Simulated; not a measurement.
Step 4 of a relaxation of a melt-quenched model of amorphous Hf18O41Ta2. It is a model cell: composition and starting density were chosen by hand, and all elements were melted together.

```xyz
61
Lattice="9.0633 -0.0271 0.0798 -0.0271 9.2440 -0.1424 0.0798 -0.1424 9.4446" Properties=species:S:1:pos:R:3 pbc="T T T"
Hf     3.8670     0.6941     6.8955
Hf     7.9453     6.0223     7.7225
Hf     2.2473     6.7918     7.1539
Hf     4.3524     5.0932     0.9839
Hf     5.0362     4.1022     7.3520
Hf     5.8063     7.9328     9.0929
Hf     6.1990     4.4839     3.8091
Hf     4.7352     0.9412     3.0996
Hf     7.8103     0.1645     2.2860
Hf     0.4560     4.6318     4.9948
Hf     2.4700     8.3080     1.2455
Hf     3.8740     6.6947     4.2851
Hf     1.9107     3.7131     8.3290
Hf     7.2066     3.4060     0.3017
Hf     8.5305     6.2270     1.8167
Hf     0.5351     0.1837     8.4023
Hf     7.2913     7.8904     5.0834
Hf     1.3522     2.2751     1.7746
O      7.5747     7.7062     0.5969
O      5.9527     5.8111     8.4778
O      7.2156     3.8101     7.5765
O      3.7207     7.8433     6.1233
O      3.5633     8.2080     3.0880
O      8.0731     5.9980     5.6943
O      2.4555     3.9771     0.8821
O      4.1449     5.2147     2.9400
O      0.6041     2.8608     6.2152
O      5.6412     1.8397     6.4421
O      2.0402     6.0104     5.1089
O      8.2130     2.2395     1.6941
O      8.5610     4.9400     0.1135
O      3.3807     5.2845     8.1072
O      5.2900     3.3291     9.3920
O      8.3143     7.7365     3.2432
O      6.4358     4.9318     1.6939
O      1.7932     0.5837     6.7861
O      0.3239     7.5394     7.4785
O      1.4747     3.1775     3.7902
O      0.8657     5.1125     7.2145
O      5.9144     6.7321     4.2080
O      4.9729     4.7371     5.5122
O      7.8999     1.4054     8.3415
O      0.6465     0.8338     3.3746
O      1.3843     6.6996     1.5968
O      6.8369     7.8080     7.1712
O      4.2143     7.1398     0.7069
O      5.3805     2.7787     3.1860
O      1.2274     2.0360     9.1244
O      6.4339     0.1976     4.0522
O      7.5231     3.3146     4.9811
O      3.3911     2.7578     7.3664
O      2.4176     8.2561     8.6284
O      0.6122     0.1067     1.0200
O      8.5112     0.5363     5.8090
O      5.9226     0.2936     1.4867
O      3.2950     1.2094     4.8018
O      3.0043     1.1157     1.8344
O      8.4381     4.9558     3.3360
O      4.8425     0.1825     8.4790
Ta     1.3791     1.5038     4.9676
Ta     7.4884     2.1093     6.4711
```

All values below come from PBE, scalar-relativistic without spin-orbit coupling (plane waves to 420 eV, PAW). Sampling: the zone centre alone; Fermi-Dirac width 0.02 eV; no spin polarisation.

**Question.** Predict the force on each atom.

**Answer.** 
| atom | Fx | Fy | Fz |
|---|---|---|---|
| Hf1 | 0.07 | 0.02 | 0.12 |
| Hf2 | -0.10 | -0.06 | 0.23 |
| Hf3 | 0.08 | 0.07 | 0.06 |
| Hf4 | 0.00 | -0.06 | -0.17 |
| Hf5 | -0.10 | -0.01 | 0.21 |
| Hf6 | -0.06 | -0.02 | 0.07 |
| Hf7 | 0.09 | 0.05 | -0.13 |
| Hf8 | -0.14 | 0.15 | -0.10 |
| Hf9 | 0.10 | -0.07 | -0.20 |
| Hf10 | 0.13 | -0.01 | -0.22 |
| Hf11 | 0.14 | -0.34 | -0.17 |
| Hf12 | -0.09 | -0.26 | 0.41 |
| Hf13 | 0.08 | 0.07 | 0.13 |
| Hf14 | 0.03 | -0.04 | 0.19 |
| Hf15 | 0.15 | -0.10 | -0.03 |
| Hf16 | -0.13 | 0.30 | -0.06 |
| Hf17 | -0.04 | 0.12 | -0.13 |
| Hf18 | 0.07 | -0.17 | -0.14 |
| O19 | 0.04 | 0.08 | 0.04 |
| O20 | 0.06 | 0.01 | -0.05 |
| O21 | 0.00 | 0.00 | -0.08 |
| O22 | 0.00 | -0.03 | -0.14 |
| O23 | -0.02 | 0.23 | -0.13 |
| O24 | -0.07 | -0.02 | 0.02 |
| O25 | 0.11 | 0.13 | -0.08 |
| O26 | -0.08 | 0.02 | 0.12 |
| O27 | 0.09 | 0.04 | -0.08 |
| O28 | -0.04 | 0.03 | -0.01 |
| O29 | -0.02 | -0.01 | -0.04 |
| O30 | -0.10 | 0.04 | -0.01 |
| O31 | 0.10 | -0.15 | -0.14 |
| O32 | -0.11 | -0.05 | 0.05 |
| O33 | -0.01 | 0.00 | -0.04 |
| O34 | -0.04 | 0.23 | 0.22 |
| O35 | -0.01 | -0.12 | 0.01 |
| O36 | 0.12 | 0.05 | -0.19 |
| O37 | 0.07 | 0.00 | 0.01 |
| O38 | 0.05 | -0.09 | 0.24 |
| O39 | -0.02 | -0.08 | 0.00 |
| O40 | 0.02 | 0.06 | 0.14 |
| O41 | 0.10 | 0.01 | -0.11 |
| O42 | -0.24 | 0.32 | 0.12 |
| O43 | -0.05 | -0.03 | 0.31 |
| O44 | -0.10 | 0.09 | -0.05 |
| O45 | 0.05 | -0.03 | -0.20 |
| O46 | -0.12 | 0.11 | -0.05 |
| O47 | -0.03 | -0.22 | -0.07 |
| O48 | 0.06 | 0.03 | -0.02 |
| O49 | 0.04 | -0.01 | 0.05 |
| O50 | 0.07 | 0.14 | 0.00 |
| O51 | -0.07 | 0.03 | 0.05 |
| O52 | -0.11 | -0.07 | 0.08 |
| O53 | -0.12 | 0.09 | -0.04 |
| O54 | -0.29 | 0.21 | -0.06 |
| O55 | -0.04 | -0.01 | 0.14 |
| O56 | -0.04 | 0.04 | -0.03 |
| O57 | 0.06 | 0.03 | 0.07 |
| O58 | 0.06 | 0.03 | 0.13 |
| O59 | 0.00 | 0.04 | -0.08 |
| Ta60 | -0.30 | 0.06 | -0.05 |
| Ta61 | 0.67 | -0.85 | -0.07 |
(forces in eV/Å)
